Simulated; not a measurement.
A geometry from early in the relaxation of a constructed model of the (100) surface of fcc Cu, c(2x2) layer of Sn, one a cell, on the site that continues the host's stacking (bottom of the slab: a bare face, its two planes held).

```xyz
13
Lattice="2.5668 2.5668 0.0000 -2.5668 2.5668 0.0000 0.0000 0.0000 27.5000" Properties=species:S:1:pos:R:3 pbc="T T T"
Cu     1.2834     1.2834     8.1268
Cu    -1.2834     1.2834     8.1268
Cu     0.0000     0.0000     9.9418
Cu     0.0000     2.5668     9.9418
Cu     1.2834     1.2834    11.7568
Cu    -1.2834     1.2834    11.7568
Cu     0.0000     0.0000    13.5718
Cu     0.0000     2.5668    13.5718
Cu     1.2834     1.2834    15.3868
Cu    -1.2834     1.2834    15.3868
Cu     0.0000     0.0000    17.2018
Cu     0.0000     2.5668    17.2018
Sn     1.2834     1.2834    19.3732
```

Slab: 13 atoms, 11.2 Å thick at the start; k 10x10x1, smearing 0.1 eV, dipole-corrected; one frame; start symmetry kept, larger cells not searched; no spin, no spin-orbit, no U.

Task: Which of the free atoms feel forces over three tenths of the largest in PBE, and what are they? Held atoms (counted from 1): 1, 2, 3, 4.

Result: 

```
atom  Fx (eV/Å)    Fy     Fz
----  ---------  ----  -----
Sn13       0.00  0.00  -0.44
Cu11       0.00  0.00   0.21
Cu12       0.00  0.00   0.21
```
